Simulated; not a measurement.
**Electron-phonon data for AuGa₂ (Fm-3m)**

```xyz
3
Lattice="0.0000 3.0448 3.0448 3.0448 0.0000 3.0448 3.0448 3.0448 0.0000" Properties=species:S:1:pos:R:3 pbc="T T T"
Ga     1.5224     1.5224     1.5224
Ga     4.5672     4.5672     4.5672
Au     0.0000     0.0000     0.0000
```

Method: PBEsol, DFPT electron-phonon coupling, linearised Boltzmann equation (plane waves, PAW, scalar-relativistic). How the cell was made: relaxed with this functional, without spin-orbit coupling.

```json
{
 "resistivity at 300 K": "9.9 μΩ·cm",
 "resistivity at 77 K": "1.93 μΩ·cm",
 "electron mean free path at 300 K (weighted by the current that each state carries)": "11.3 nm",
 "electron-phonon coupling λ": "0.52",
 "transport coupling λ_tr": "0.48",
 "logarithmic_mean_phonon_energy": "8.8 meV",
 "density of states at the Fermi level": "0.46 states/(eV·spin·cell)",
 "Hall coefficient at 300 K": "10.9 ×10⁻¹¹ m³/C"
}
```

A metal at this level (no band gap). Only scattering by harmonic phonons is included (no impurities, grain boundaries, electron-electron scattering or thermal expansion). Spin-orbit coupling is left out, which matters with elements this heavy. The self-energy correction of the phonons between q points moved λ by 3 %. The squared frequency of the phonon mode least converged on the k mesh is uncertain by 12 %. Halving the electron mesh (24x24x24) moves the resistivity by up to 7 % at 300 K, the mean free path by up to 2 %, the coupling by up to 3 %. Smearing 0.20 eV; phonons on a 4x4x4 q mesh, which this run doesn't test and which matters most at low temperature.

Formula and space group known from diffraction (Crystallography Open Database), not checked to be the room-temperature form: AuGa2 (Fm-3m).
